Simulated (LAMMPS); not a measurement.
One set-up with several potentials: 320 Si atoms arriving one at a time, 3 ps apart with 0.2 eV each, on 1064 Å² of the (001) face of Si (diamond structure) held at 590 K.

The levels:
- Si.edip: classical MD, pair style edip, file Si.edip (LAMMPS); Justo, Bazant, Kaxiras, Bulatov and Yip, Phys Rev B, 58, 2539 (1998)
- Si.sw: classical MD, pair style sw, file Si.sw (LAMMPS); Stillinger and Weber,  Phys Rev B, 31, 5262, (1985)
- Si.tersoff: classical MD, pair style tersoff, file Si.tersoff (LAMMPS); Tersoff, Phys Rev B, 37, 6991 (1988)
- Si.tersoff.mod: classical MD, pair style tersoff/mod, file Si.tersoff.mod (LAMMPS); Kumagai, Izumi, Hara and Sakai, Comp Mat Sci, 39, 457 (2007)
- Si.tersoff.modc: classical MD, pair style tersoff/mod/c, file Si.tersoff.modc (LAMMPS)
- SiCGe.tersoff-Si(D)-Ge: classical MD, pair style tersoff, file SiCGe.tersoff (SiCGe.tersoff-Si(D)-Ge) (LAMMPS); Tersoff, Phys Rev B, 39, 5566 (1989)
- SiC_1994.tersoff: classical MD, pair style tersoff, file SiC_1994.tersoff (LAMMPS); Tersoff, Phys Rev B, 49, 16349 (1994)
- SiC_Erhart-Albe.tersoff: classical MD, pair style tersoff, file SiC_Erhart-Albe.tersoff (LAMMPS); Erhart and Albe, Phys Rev B, 71, 035211 (2005)

| potential | height | film | roughness | mean coordination inside the film |
|---|---|---|---|---|
| Si.edip | 6.3 Å | crystalline | 1.3 Å | 4.03 |
| Si.sw | 6.1 Å | crystalline | 1.4 Å | 4.01 |
| Si.tersoff | 6.1 Å | disordered | 2.6 Å | 4.03 |
| Si.tersoff.mod | 6.3 Å | crystalline | 1.3 Å | 3.99 |
| Si.tersoff.modc | 6.1 Å | disordered | 1.4 Å | 4.18 |
| SiCGe.tersoff-Si(D)-Ge | 7.5 Å | disordered | 1.6 Å | 3.88 |
| SiC_1994.tersoff | 8.1 Å | disordered | 3.0 Å | 3.84 |
| SiC_Erhart-Albe.tersoff | 6.7 Å | disordered | 1.3 Å | 4.07 |

Caution: growth rates of MD are many orders above those of real deposition.

Caution: the (001) face starts bulk-cut, without dimer rows.
